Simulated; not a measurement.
A set of cells, compared by their density of states at the Fermi level.

Cell A: BC15 (F-43m), 16 atoms in the cell; this is a hypothetical ordered cell, diamond with one carbon atom in 16 replaced by boron, k-point mesh 8×8×8 on the run's own vectors.
```xyz
16
Lattice="0.0000 3.5949 3.5949 3.5949 0.0000 3.5949 3.5949 3.5949 0.0000" Properties=species:S:1:pos:R:3 pbc="T T T"
B      1.7975     1.7975     1.7975
C      2.7135     2.7135     2.7135
C      1.8057     3.5949     3.5949
C      2.7135     4.4764     4.4764
C      3.5949     3.5949     1.8057
C      4.4764     4.4764     2.7135
C      3.5949     5.3841     3.5949
C      4.4946     6.2902     4.4946
C      3.5949     1.8057     3.5949
C      4.4764     2.7135     4.4764
C      3.5949     3.5949     5.3841
C      4.4946     4.4946     6.2902
C      5.3841     3.5949     3.5949
C      6.2902     4.4946     4.4946
C      5.3924     5.3924     5.3924
C      6.2902     6.2902     6.2902
```

Cell B: Si15B (F-43m), 16 atoms in the cell; this is a hypothetical ordered cell, diamond-type silicon with one atom in 16 replaced by boron, k-point mesh 6×6×6 on the run's own vectors.
```
CELL_PARAMETERS angstrom
      0.00000     5.36660     5.36660
      5.36660     0.00000     5.36660
      5.36660     5.36660     0.00000
ATOMIC_POSITIONS crystal
  B  0.25000 0.25000 0.25000
  Si 0.36327 0.36327 0.91020
  Si 0.25415 0.25415 0.74585
  Si 0.36327 0.36327 0.36327
  Si 0.25415 0.74585 0.74585
  Si 0.36327 0.91020 0.36327
  Si 0.25415 0.74585 0.25415
  Si 0.37101 0.87633 0.87633
  Si 0.74585 0.25415 0.74585
  Si 0.91020 0.36327 0.36327
  Si 0.74585 0.25415 0.25415
  Si 0.87633 0.37101 0.87633
  Si 0.74585 0.74585 0.25415
  Si 0.87633 0.87633 0.87633
  Si 0.75000 0.75000 0.75000
  Si 0.87633 0.87633 0.37101
```

Cell C: GaGe15 (F-43m), 16 atoms in the cell; this is a hypothetical ordered cell, diamond-type germanium with one atom in 16 replaced by gallium, k-point mesh 6×6×6 on the run's own vectors.
```xyz
16
Lattice="0.0000 5.7615 5.7615 5.7615 0.0000 5.7615 5.7615 5.7615 0.0000" Properties=species:S:1:pos:R:3 pbc="T T T"
Ga     8.6423     8.6423     8.6423
Ge     4.3033     4.3033     7.2197
Ge     5.7615     5.7615     8.6157
Ge     7.2197     7.2197     7.2197
Ge     2.9073     5.7615     5.7615
Ge     4.3033     7.2197     4.3033
Ge     5.7615     8.6157     5.7615
Ge     1.4357     4.3259     4.3259
Ge     5.7615     2.9073     5.7615
Ge     7.2197     4.3033     4.3033
Ge     8.6157     5.7615     5.7615
Ge     4.3259     1.4357     4.3259
Ge     5.7615     5.7615     2.9073
Ge     1.4357     1.4357     1.4357
Ge     2.8808     2.8808     2.8808
Ge     4.3259     4.3259     1.4357
```

Plane-wave PAW calculations with the program, its default PAW set, cutoff 420 eV, 500 eV for r2SCAN. The structures are at rest with PBE; other levels are single points on them. Neutral cells; Fermi-Dirac smearing of at most 0.05 eV in the solids, energies taken to zero width. The lattices are those relaxed with PBE, so at other levels the solids can be strained, which adds to the spread. No structure search was made; lower ones may exist. The runs are scalar-relativistic, without spin-orbit coupling. A dispersion term ran beside these levels; it doesn't touch the electrons. Both spins, broadened by a Gaussian of 0.2 eV on the run's mesh.

Task: Predict the density of states at the Fermi level (states/eV per atom) of each cell with PBE.

Result: 
| system | PBE |
|---|---|
| A | 0.11 |
| B | 0.20 |
| C | 0.19 |

With PBE the value is lowest for A; B and C are too close to rank on these meshes.

Task: Does the picture change with the functional?

Result: 
```
cell  r2SCAN
----  ------
A       0.10
B       0.19
C       0.18
```

With r2SCAN the picture stays the same: the value is lowest for A, and B and C are close.
